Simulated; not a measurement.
Troubleshooting the program: a failed run on a (110) slab of Sr (cut from a parent of space group no. 225; 8 atoms in the cell). The aim is a self-consistent single point with DFT, PBE, plane waves, PAW files.

Cell that was meant: a = 6.0939 Å, b = 8.6181 Å, c = 18.4352 Å, α = 90.00°, β = 90.00°, γ = 90.00°.

Part of the input:

Input:
```yaml
    - [0.00000000, 8.61808400, 0.00000000]
    - [0.00000000, 0.00000000, 18.43520000]
  atoms:
    - { symbol: Sr, position_ang: [0.00000000, 0.62500069, 0.44181800] }
    - { symbol: Sr, position_ang: [0.49999889, 0.37499869, 0.32545502] }
    - { symbol: Sr, position_ang: [0.49999889, 0.87500269, 0.32545502] }
    - { symbol: Sr, position_ang: [0.00000000, 0.12499669, 0.44181800] }
    - { symbol: Sr, position_ang: [0.00000000, 0.12499669, 0.67454397] }
    - { symbol: Sr, position_ang: [0.49999889, 0.87500269, 0.55818099] }
    - { symbol: Sr, position_ang: [0.49999889, 0.37499869, 0.55818099] }
    - { symbol: Sr, position_ang: [0.00000000, 0.62500069, 0.67454397] }
basis:
  ecutwfc: 420.0
kpoints:
```

Log, with long lists cut:

```
Pseudopotentials: kind: paw
Pseudopotential: Sr, paw, valence charge 10
Error: SCF: the overlap matrix is not positive definite, so this SCF or pass stopped before solving anything: energies and bands computed with it would not be physical. With PAW pseudopotential files every eigenvalue of that matrix must be above 0; at 7 of 7 k-points the lowest is not, and the worst, at k-point 6 (counted from zero), is -6.8e-1 (as computed, with no allowance for rounding). The cause is the files, the structure or the cutoff, not the eigensolver. Where the projector spheres of two atoms overlap (a projector without an augmentation charge has none), move the closest atoms apart or use files with smaller projector spheres; norm-conserving files [...]
```

Q: Read the log: what does the program object to, and what is the fix?

A: The fault is this: fractional positions typed under position_ang; here the program stops on it instead of giving results. To fix it, make label and numbers agree, by changing either. The program stopped before any SCF iteration.

The sound input it was made from differs as follows (other fixes are possible):
```diff
-    - { symbol: Sr, position_ang: [0.00000000, 0.62500069, 0.44181800] }
-    - { symbol: Sr, position_ang: [0.49999889, 0.37499869, 0.32545502] }
-    - { symbol: Sr, position_ang: [0.49999889, 0.87500269, 0.32545502] }
-    - { symbol: Sr, position_ang: [0.00000000, 0.12499669, 0.44181800] }
-    - { symbol: Sr, position_ang: [0.00000000, 0.12499669, 0.67454397] }
-    - { symbol: Sr, position_ang: [0.49999889, 0.87500269, 0.55818099] }
-    - { symbol: Sr, position_ang: [0.49999889, 0.37499869, 0.55818099] }
-    - { symbol: Sr, position_ang: [0.00000000, 0.62500069, 0.67454397] }
+    - { symbol: Sr, position: [0.00000000, 0.62500000, 0.44182300] }
+    - { symbol: Sr, position: [0.50000000, 0.37500000, 0.32546400] }
+    - { symbol: Sr, position: [0.50000000, 0.87500000, 0.32546400] }
+    - { symbol: Sr, position: [0.00000000, 0.12500000, 0.44182300] }
+    - { symbol: Sr, position: [0.00000000, 0.12500000, 0.67453600] }
+    - { symbol: Sr, position: [0.50000000, 0.87500000, 0.55817700] }
+    - { symbol: Sr, position: [0.50000000, 0.37500000, 0.55817700] }
+    - { symbol: Sr, position: [0.00000000, 0.62500000, 0.67453600] }
```

With that input, the run converged in 10 iterations: free energy E − TS (on the zero of these files) -28351.2819 eV; Fermi level (on the code's own zero) 1.09 eV; pressure averaged over the cell with its vacuum -0.29 GPa; largest force (vector length) 0.104 eV/Å (DFT, PBE, plane waves, PAW files).

On the sound input: the starting cell comes from a database of computed structures (which also holds hypothetical and non-ambient phases and stackings), without a prior relaxation at this level. The slab is cut from that crystal, and its faces are unrelaxed. Its lattice was rescaled in the plane by a random factor within 2.5 % of one.
